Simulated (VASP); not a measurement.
# GaP: energy against strain

GaP (zinc blende, F-43m, 19.574 Å³/atom and stress up to 0.16 GPa in the relaxed cell, cube axes along x, y and z) under an equal strain ε along x and y, with z held. LDA in VASP (plane waves, PAW), 480 eV, 10×10×10 Γ-centred mesh, Gaussian smearing 0.05 eV; ions are relaxed, or left where forces stay under 0.02 eV/Å, within the symmetry of each cell.

Here s stands for strain and y for E less E0.

```csv
strain (%),E less E0 (meV/atom)
-3.00,?
-1.50,6.63
-1.00,3.08
-0.50,0.88
0.00,0.00
0.50,0.38
1.00,1.99
1.50,4.77
```

Taking a parabola for y over the 7 complete rows: Least squares gives y = -0.001 - 0.5900·s + 2.5343·s². Residuals (row less fit): 0.044, -0.043, -0.048, 0.001, 0.042, 0.047, -0.046; standard error 0.055 (degrees of freedom: 4). Twice the quadratic coefficient over the volume, 2 × 2.5343 meV × 10⁴ × 0.1602 / 19.574 Å³, is the elastic constants 2(C11 + C12) = 415 ± 4 GPa (± standard error of the fit, which holds the terms cut off).

Problem. Estimate the missing y (s = -3.00); what did the run itself give?

Solution. y = -0.001 - 0.5900 × (-3.0) + 2.5343 × (-3.0)² = 24.578 meV/atom. The calculation gives 25.90 meV/atom, 1.322 meV/atom above the prediction (5.1 % of the calculated value). The row lies outside the fitted rows, so this is an extrapolation. From the scatter of the fitted rows alone, a prediction at this place has a standard error of 0.211 meV/atom, so the miss is 6.3 times that.

A polynomial of degree 3 through the 12 other runs of the series gives 25.87 there, so most of the miss is curvature that the fit leaves out. Rows are the converged runs of the series near zero and its far end; series whose fitted rows scatter by over a few per cent of the range, as at a crossing or softening among them, aren't shown in this form, nor equations of state whose B0' disagrees with the runs' pressures. Most that stay on the fit to the last digits aren't either.
